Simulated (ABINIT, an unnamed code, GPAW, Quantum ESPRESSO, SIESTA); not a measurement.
One structure in several programs: KTaO3 (P1, 5 atoms in the cell)

Self-consistent single point, at a second geometry (atoms moved at random). First geometry:

```
KTaO3
1.0
    3.99488     0.00000     0.00000
    0.00000     3.99488     0.00000
    0.00000     0.00000     3.99488
K Ta O
1 1 3
Direct
  0.50000   0.50000   0.50000
  0.00000   0.00000   0.00000
  0.00000   0.50000   0.00000
  0.50000   0.00000   0.00000
  0.00000   0.00000   0.50000
```

Second geometry:
```
CELL_PARAMETERS angstrom
      3.99488     0.00000     0.00000
      0.00000     3.99488     0.00000
      0.00000     0.00000     3.99488
ATOMIC_POSITIONS crystal
  K  0.51448 0.52161 0.48851
  Ta 0.98417 0.01332 0.98932
  O  0.00703 0.46591 0.99860
  O  0.50295 0.00063 0.01367
  O  0.99137 0.99853 0.50989
```

Shared settings, as the unnamed code writes them: kpoints.mp_grid.grid = 6 6 6; scf.occupations.method = fixed. Potentials and cutoffs stand in the table.

```
code                                                                                                                                      model  ΔF from the first geometry (meV/atom)  pressure (GPa)  largest force (eV/Å)  gap on the mesh (eV)       cutoff
----------------  -----------------------------------------------------------------------------------------------------------------------------  -------------------------------------  --------------  --------------------  --------------------  -----------
ABINIT                                                                                       PBEsol, PAW (JTH v2.0 PBE PAW, files made for PBE)                                   44.5            4.67                 2.810                 2.497        24 Ha
SIESTA            GGA PBEsol, numerical atomic orbitals TZP, PseudoDojo PBEsol standard norm-conserving potentials (rewritten from UPF to PSML)                                   41.3            4.51                 2.740                 2.339  grid 300 Ry
unnamed                                                                                                         PBEsol, PAW files made with PBE                                   40.6            3.71                 2.607                 2.545       420 eV
Quantum ESPRESSO                                                          PBEsol, PseudoDojo standard norm-conserving (PBESOL) pseudopotentials                                   36.8            2.86                 2.432                 2.550        85 Ry
GPAW                                                                                      PBEsol, GPAW PAW datasets PBEsol (made by gpaw-setup)                                   42.7               –                 2.695                 2.495       950 eV
```

Size of the force on each atom (eV/Å): Sizes of forces hide their directions.

```csv
code,K1,Ta2,O3,O4,O5
ABINIT,0.492,1.455,2.810,0.680,0.790
SIESTA,0.546,1.286,2.740,0.668,0.778
unnamed code,0.478,1.246,2.607,0.656,0.750
Quantum ESPRESSO,0.478,1.069,2.432,0.624,0.704
GPAW,0.477,1.337,2.695,0.673,0.774
```

A dash marks a value that a program does not give, or that is left out as unsure.

Gaps are read on the mesh.

On the unnamed code's run: spin-orbit coupling is off.

The spread over the programs that give each value: ΔF from the first geometry within 7.7 meV/atom; pressure within 1.81 GPa; largest force within 0.378 eV/Å; gap on the mesh within 0.211 eV.

SIESTA uses small atom-centred bases, whose incompleteness enters pressures, forces and empty levels differently from a plane-wave cutoff. The unnamed code's pressure is given at a fixed set of plane waves, as the other plane-wave codes print theirs; with its correction for the finite basis it is 4.06 GPa (the shift of 0.35 GPa shows how far the cutoff is from converged). The pressure of GPAW is left out: its cutoff lies under the one at which its stress was checked. In the gap, SIESTA (by 0.182) lies more than 0.12 eV from the median of the plane-wave programs. In the force vectors, ABINIT (by 0.164), SIESTA (by 0.093) and Quantum ESPRESSO (by 0.226) lie more than 0.08 eV/Å from the median of the plane-wave programs.

The starting cell comes from a database of computed structures (which also holds hypothetical and non-ambient phases and stackings), without a prior relaxation at this level. For this run, on top of that: atoms moved at random.

Left out of this page: CP2K (unsound by tests on forces, stress, charge or solver warnings); FLEUR (failed or unconverged).

Keys are those of the unnamed code.
